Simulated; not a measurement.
Base system: CdS in the zinc blende structure (space group F-43m, No. 216; a = 5.8243 Å).

One thing is altered: a fraction x = 0.25 of the S sites is given to Pt, ordered in a cell of 8 atoms (starting symmetry Cm) and fully relaxed.

The other end (x = 1) is CdPt in the zinc blende structure (space group F-43m, No. 216; a hypothetical phase, not in the database extracts checked): 27.08 Å³/atom, gap zero; this end may not be an ambient phase.

Levels (PAW): PBEsol (420 eV, scalar-relativistic without spin-orbit coupling); HSE06 (420 eV, scalar-relativistic without spin-orbit coupling).

The geometry is relaxed with PBEsol.

| Item | Value |
|---|---|
| PBEsol band gap | 0.66 eV |

### Question
What does HSE06 give at this geometry for the band gap?

### Answer
The band gap rises by 0.61 eV (0.66 eV → 1.27 eV).

Single points use the geometry relaxed with PBEsol. The hybrid gap comes from the SCF mesh plus the semilocal run's edge points and a few special points and is an upper bound. These are small ordered cells, not random alloys; other orderings at the same x differ. Spin-orbit coupling, missing from the scalar runs, can matter with Pt. Stability against distortions was not tested. The final runs are not spin-polarised.
